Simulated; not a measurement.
Base system: Bi2Te3 in the Bi2Te3 type structure (space group R-3m, No. 166; a = 4.315 Å, c = 29.619 Å (hexagonal axes)).

All numbers come from PBEsol-D3(BJ), no SOC.

Before the change:

| Quantity | Result |
|---|---|
| Lattice parameter a | 4.315 Å |

It is then changed as follows: the layers are restacked (one layer a cell, next layer shifted by a/√3 one way, start R-3m; a/√3 is a third of the long diagonal of a hexagonal layer's cell, and shifts in brackets are in units of the in-plane vectors) and relaxed.

Starting cell:

```
CELL_PARAMETERS angstrom
     -2.15758    -3.73704     0.00000
     -4.31516     0.00000     0.00000
     -2.15758    -1.24568    -9.87305
ATOMIC_POSITIONS crystal
  Te 0.66667 0.66667 0.00000
  Bi 0.39188 0.39188 0.82436
  Te 0.12594 0.12594 0.62219
  Bi 0.85999 0.85999 0.42003
  Te 0.58520 0.58520 0.24439
```

Problem. What happens to the layer repeat distance and lattice parameter a?

Solution. The layer repeat distance is 11.08 Å; the lattice parameter a drops by 0.056 Å to 4.259 Å.

Stability against distortions was not tested.
